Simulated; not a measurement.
The parent structure is GeS in the GeS type structure (space group Pnma, No. 62; a = 10.661 Å, b = 3.681 Å, c = 4.356 Å; layered, stacked along the Cartesian x axis). Axes: x, y, z lie along a, b, c of the conventional cell.

Level of theory: Kohn–Sham DFT with the PBE-D3(BJ) functional, run with PAW and 420 eV plane waves, scalar-relativistic without spin-orbit coupling.

Before the change:

| Property | Result |
|---|---|
| Smallest direct gap | 1.26 eV |

One thing is altered: tensor shear ε_yz = −0.47 % (engineering shear γ = -0.0094), atoms relaxed at fixed cell.

Question: What happens to the smallest direct gap, stress, energy relative to the base and largest internal atomic displacement?

Answer: The smallest direct gap stays 1.26 eV; the stress (xx, yy, zz, yz, xz, xy; compression positive) comes out as (-0.01, 0.01, 0.01, 0.39, 0.00, 0.00) GPa; the energy is nearly the same; the largest internal atomic displacement is 0.013 Å.

The cells carry an imposed strain or load. Stability against distortions was not tested. The program warned that a D3 coordination switch lies within reach, so dispersion energies are less smooth here.
